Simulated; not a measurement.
## LiGaO₂ (R-3m, No. 166, 4 atoms in the primitive rhombohedral cell; a and c are those of the hexagonal cell, three times as large; start mp-8002; a measured phase of this formula has another space group): properties by level of theory

| level (code) | equilibrium lattice constant a (Å) | c axis length (Å) |
|---|---|---|
| LDA | 2.881 | 14.174 |
| PBE | 2.947 | 14.623 |
| PBEsol | 2.913 | 14.433 |
| PBE-D3(BJ) | 2.921 | 14.377 |
| PBE-D4 | 2.924 | 14.391 |
| r²SCAN+rVV10 | 2.901 | 14.334 |

Caveats: the relaxation could not lower the start's symmetry, so the cell can be a saddle point above a distorted one (LDA, PBE, PBEsol, PBE-D3(BJ), PBE-D4, r²SCAN+rVV10). The program's density-functional and Hartree–Fock values are scalar-relativistic unless marked +SOC, with PAW data made under PBE.

A start named mp-… is a Materials Project structure, which need not be a measured phase.

The program is a code for electronic structure.
